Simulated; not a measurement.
# Ru: energy against strain

Ru (hcp, P6_3/mmc, 13.776 Å³/atom at rest, c along z) under a strain ε along a direction in the basal plane (axis x), the other axes held. PBE in a plane-wave DFT program (PAW, default set), 420 eV, 24×24×14 Γ-centred mesh, Fermi-Dirac smearing 0.10 eV; ions are relaxed within the symmetry of each cell.

Here s stands for strain and y for E less E0.

```
strain (%)  E less E0 (meV/atom)
----------  --------------------
-3.00                          ?
-1.50                       5.45
-1.00                       2.33
-0.50                       0.53
0.00                        0.00
0.50                        0.68
1.00                        2.51
1.50                        5.44
```

The 7 complete rows are fitted with a parabola, y against s. Least squares gives y = 0.000 + 0.0343·s + 2.4200·s². Residuals (row less fit): 0.056, -0.056, -0.058, 0.000, 0.058, 0.056, -0.056; standard error 0.069 (degrees of freedom: 4). Twice the quadratic coefficient over the volume, 2 × 2.4200 meV × 10⁴ × 0.1602 / 13.776 Å³, is the elastic constant C11 = 563 ± 7 GPa.

**Question.** Estimate the missing y (s = -3.00); what did the run itself give?

**Answer.** y = 0.000 + 0.0343 × (-3.0) + 2.4200 × (-3.0)² = 21.677 meV/atom. The calculation gives 23.40 meV/atom, 1.723 meV/atom above the prediction (7.4 % of the range of y in the table). The row lies outside the fitted rows, so this is an extrapolation. From the scatter of the fitted rows alone, a prediction at this place has a standard error of 0.265 meV/atom, so the miss is 6.5 times that.

One order more, fitted to all 13 runs of the series, follows each within 0.02, so the miss is the next term of a smooth law. In a metal these values are sensitive to mesh and smearing; energies are taken to zero smearing, stresses follow the free energy. Rows are the converged runs of the series near zero and its far end; series whose fitted rows scatter by over a few per cent of the range, as at a crossing or softening among them, aren't shown in this form. Most that stay on the fit to the last digits aren't either.
